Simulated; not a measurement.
A structure of monoclinic HfO2 with Ce, 48 sites off equilibrium:

```xyz
48
Lattice="10.3230 0.0000 0.0000 0.0000 10.4240 0.0000 -0.8983 0.0000 5.2765" Properties=species:S:1:pos:R:3 pbc="T T T"
Ce     0.7587     2.4309     3.7436
Hf     0.7798     7.6044     3.7289
Hf     5.9533     2.3813     3.7228
Hf     5.9418     7.6086     3.7288
Hf     3.5146     2.8332     1.5576
Hf     3.4821     8.0403     1.5512
Hf     8.5949     2.8347     1.5049
Hf     8.6358     8.0371     1.5594
Hf     3.0578     5.0250     4.1917
Hf     3.0393    10.1984     4.1894
Hf     8.1558     5.0311     4.1977
Hf     8.1593    10.1774     4.1925
Hf     1.2407     0.1741     1.0899
Hf     1.2428     5.4667     1.0874
Hf     6.3925     0.2152     1.0895
Hf     6.3969     5.4375     1.1047
O     -0.4359     0.7862     4.4976
O     -0.4091     6.1050     4.4743
O      4.7556     0.8895     4.4736
O      4.7646     6.1187     4.4779
O      4.7127     4.3119     0.7951
O      4.6844     9.5147     0.8002
O      9.8580     4.3007     0.7866
O      9.8209     9.4900     0.8056
O      4.2242     3.4917     3.4514
O      4.2258     8.7166     3.4369
O      9.2662     3.5455     3.3829
O      9.3662     8.6929     3.4436
O     -0.0080     1.6755     1.7539
O      0.0307     6.9204     1.8458
O      5.2290     1.7169     1.8376
O      5.1964     6.9164     1.8432
O      1.5159     3.9604     5.2273
O      1.4499     9.0882     5.1455
O      6.6153     3.8763     5.1406
O      6.5922     9.0768     5.1499
O      2.8601     1.2956     0.1782
O      2.8193     6.5749     0.1335
O      7.9598     1.3310     0.1220
O      7.9736     6.5535     0.1463
O      2.4352     1.2087     2.7196
O      2.3697     6.5105     2.7814
O      7.5362     1.2645     2.7717
O      7.5177     6.4865     2.7807
O      1.9697     4.0235     2.4927
O      1.8871     9.1338     2.5065
O      7.0150     3.9513     2.4880
O      7.0492     9.1525     2.5066
```

Level of theory: PBE (plane waves to 420 eV, PAW). Scalar-relativistic, without spin–orbit coupling; the runs are not spin-polarised; cerium has no Hubbard term. Its k-point mesh 2×2×4, Fermi–Dirac width 0.01 eV.

### Question
What forces act on the atoms (eV/Å, in the order given), and what is the pressure?

### Answer
| atom | Fx | Fy | Fz |
|---|---|---|---|
| Ce1 | 0.101 | 0.013 | 0.016 |
| Hf2 | 0.154 | 0.047 | 0.172 |
| Hf3 | 0.096 | -0.002 | 0.196 |
| Hf4 | 0.081 | 0.034 | 0.155 |
| Hf5 | -0.202 | -0.041 | -0.237 |
| Hf6 | -0.156 | 0.002 | -0.158 |
| Hf7 | 0.036 | -0.033 | -0.121 |
| Hf8 | -0.129 | -0.062 | -0.180 |
| Hf9 | -0.117 | -0.043 | -0.161 |
| Hf10 | -0.186 | 0.141 | -0.202 |
| Hf11 | -0.016 | 0.042 | -0.102 |
| Hf12 | -0.017 | 0.031 | -0.197 |
| Hf13 | 0.136 | 0.161 | 0.198 |
| Hf14 | 0.105 | -0.147 | 0.226 |
| Hf15 | 0.104 | -0.047 | 0.185 |
| Hf16 | 0.015 | 0.020 | 0.150 |
| O17 | -0.067 | -0.030 | -0.096 |
| O18 | -0.121 | -0.058 | -0.027 |
| O19 | -0.103 | -0.034 | -0.016 |
| O20 | -0.084 | -0.045 | 0.003 |
| O21 | 0.252 | 0.086 | 0.014 |
| O22 | 0.163 | 0.066 | 0.028 |
| O23 | 0.077 | 0.012 | -0.029 |
| O24 | 0.113 | 0.042 | 0.049 |
| O25 | 0.158 | -0.061 | 0.051 |
| O26 | 0.176 | -0.100 | 0.001 |
| O27 | 0.154 | -0.097 | -0.009 |
| O28 | 0.093 | -0.042 | 0.060 |
| O29 | -0.075 | 0.033 | -0.044 |
| O30 | -0.140 | 0.056 | 0.010 |
| O31 | -0.132 | 0.066 | -0.038 |
| O32 | -0.142 | 0.087 | 0.012 |
| O33 | -0.064 | -0.096 | -0.035 |
| O34 | -0.123 | -0.109 | 0.044 |
| O35 | -0.142 | -0.049 | 0.032 |
| O36 | -0.125 | -0.040 | 0.054 |
| O37 | 0.113 | 0.090 | -0.015 |
| O38 | 0.113 | 0.084 | -0.072 |
| O39 | 0.101 | 0.050 | -0.090 |
| O40 | 0.126 | 0.034 | -0.080 |
| O41 | -0.003 | 0.038 | 0.016 |
| O42 | 0.110 | -0.040 | -0.052 |
| O43 | 0.073 | -0.064 | -0.081 |
| O44 | 0.076 | -0.057 | -0.023 |
| O45 | -0.085 | -0.052 | 0.133 |
| O46 | -0.140 | 0.005 | 0.122 |
| O47 | -0.220 | 0.044 | 0.064 |
| O48 | -0.134 | 0.065 | 0.073 |

Pressure: 3.63 GPa.
